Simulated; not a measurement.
**Quick settings and what they miss: a (101) slab of CsCaH3 (cut from a parent of space group no. 221; 10 atoms in the cell)**

Self-consistent single point.

```yaml
crystal:
  lattice:
    - [4.66833, 0.00000, 0.00000]
    - [0.00000, 6.60201, 0.00000]
    - [0.00000, 0.00000, 18.90150]
  atoms:
    - { symbol: Cs, position: [0.00000, 0.78612, 0.45678] }
    - { symbol: Cs, position: [0.00000, 0.28612, 0.62966] }
    - { symbol: Ca, position: [0.50000, 0.28612, 0.45678] }
    - { symbol: Ca, position: [0.50000, 0.78612, 0.62966] }
    - { symbol: H, position: [0.00000, 0.28612, 0.45678] }
    - { symbol: H, position: [0.50000, 0.53612, 0.37034] }
    - { symbol: H, position: [0.50000, 0.03612, 0.37034] }
    - { symbol: H, position: [0.00000, 0.78612, 0.62966] }
    - { symbol: H, position: [0.50000, 0.03612, 0.54322] }
    - { symbol: H, position: [0.50000, 0.53612, 0.54322] }
```

Method of the run: PBEsol, default PAW files made with PBE (plane waves).

Base settings: basis.ecutwfc = 30.9 Ry; kpoints.mp_grid.grid = 5 4 1; hamiltonian.xc = pbesol; hamiltonian.pseudopotentials = {kind: paw} (the program's default PAW files); scf.occupations.method = methfessel_paxton; scf.occupations.width = 0.0147 Ry; efield.axis = 3; efield.dipole_correction = true.

Tight run (finer mesh or higher cutoff; not a proven limit): basis.ecutwfc: 30.9 Ry → 43.4 Ry; kpoints.mp_grid.grid: 5 4 1 → 7 6 1; scf.convergence.dr2_threshold: default (1e-07 eV) → 1e-09 eV. It gave Fermi level (on the code's own zero) -1.35 eV; largest force (vector length) 1.370 eV/Å.

Quick runs, as changes from the base:
- A: the base itself
- B: basis.ecutwfc: 30.9 Ry → 15.4 Ry; kpoints.mp_grid.grid: 5 4 1 → 2 2 1
- C: kpoints.mp_grid.grid: 5 4 1 → 4 4 1; scf.convergence.dr2_threshold: default (1e-07 eV) → 0.001 eV
- D: basis.ecutwfc: 30.9 Ry → 18.4 Ry; kpoints.mp_grid.grid: 5 4 1 → 1 1 1; hamiltonian.xc: pbesol → lda [LDA (PW92)]

Energies are extrapolated to zero smearing width, which holds to low order in the width alone.

Dashes: energy of D, another energy zero.

† marks runs with another functional, U, potentials or spin treatment: their distance from the tight run is not a convergence error alone.

The count of work is k-points × plane waves × bands × iterations; it is no time. 

The starting cell comes from a database of computed structures (which also holds hypothetical and non-ambient phases and stackings), without a prior relaxation at this level. The slab is cut from that crystal, and its faces are unrelaxed. Its lattice was rescaled in the plane by a random factor within 2.5 % of one. In the base run, forces exceed 1 eV/Å.

```csv
run,energy less tight (meV/atom),largest miss in a force vector (eV/Å),count of work / tight
A,1.0,0.009,0.26
B,285.7,0.153,0.041
C,1.4,0.007,0.13
D†,–,0.308,0.023
```

Among the runs at the tight run's level, the energy misses run from 1.0 to 285.7 meV/atom.

Left out of this page: 2 runs of the series outside the window shown, repeating another row's setting, or not comparable.

Keys are those of the program.
